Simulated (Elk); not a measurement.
**Short convergence ladders for In (I4/mmm, 1 atom in the cell)**

```xyz
1
Lattice="-1.6299 1.6299 2.4824 1.6299 -1.6299 2.4824 1.6299 1.6299 -2.4824" Properties=species:S:1:pos:R:3 pbc="T T T"
In     0.0000     0.0000     0.0000
```

Base method: Elk with PBE, all-electron FP-LAPW, Elk's shipped species files, APW+lo basis with extra local orbitals.

Base settings: xctype = 20; rgkmax = 7.5; swidth = 0.00367493 Ha; ngridk = 7 7 7; gmaxvr = 14 1/bohr; nxlo = 2; lorbcnd = true; lmaxi = 3; maxscl = 100.

**The k-point mesh at a smearing width of 0.02 eV**

In this ladder: swidth = 0.000734986 Ha.

Only quantities that move along the ladder and can be compared are tabulated.

```tsv
ngridk	free energy less the last step's (meV/atom)
5 5 5	49.65
6 6 6	-25.60
7 7 7	8.46
9 9 9	16.15
11 11 11	2.51
13 13 13	-1.01
15 15 15	1.10
19 19 19	0.59
23 23 23	0.00
```

Coarsest ngridk that holds the free energy within 5 meV/atom of the last step, with all finer ones: 11 11 11; the step before is off by 16 meV/atom.

**The width of Fermi-Dirac smearing**

In this ladder: ngridk = 12 12 12.

Narrow widths need finer meshes than wide ones, so the last steps can hold mesh noise.

Only quantities that move along the ladder and can be compared are tabulated; pressure and forces are left out, as mesh noise rules them at narrow widths.

| swidth | free energy less the last step's (meV/atom) | energy extrapolated to zero width less the last step's (meV/atom) |
|---|---|---|
| 0.0367493 Ha | -771.24 | -1.79 |
| 0.0183747 Ha | -191.77 | 0.58 |
| 0.0110248 Ha | -67.42 | 1.00 |
| 0.00734986 Ha | -28.55 | 0.89 |
| 0.00183747 Ha | 0.00 | 0.00 |

Widest swidth that holds the energy extrapolated to zero width within 0.5 meV/atom: not settled: the last two steps still differ by 0.89 meV/atom, over half the tolerance, so the ladder does not show it.

Widest swidth that holds the free energy within 5 meV/atom: not settled: the last two steps still differ by 29 meV/atom, over half the tolerance, so the ladder does not show it.

The extrapolation to zero width removes most of the smearing's effect on the energy.

On the base run: the starting cell has typed, rounded lattice constants, without a prior relaxation at this level. Its lattice was rescaled by up to half a per cent. Values depend on the basis (sphere radii, cutoffs, local orbitals), which need not be converged.

Left out of this page: 2 runs of the series outside the window shown, repeating another row's setting, or not comparable.
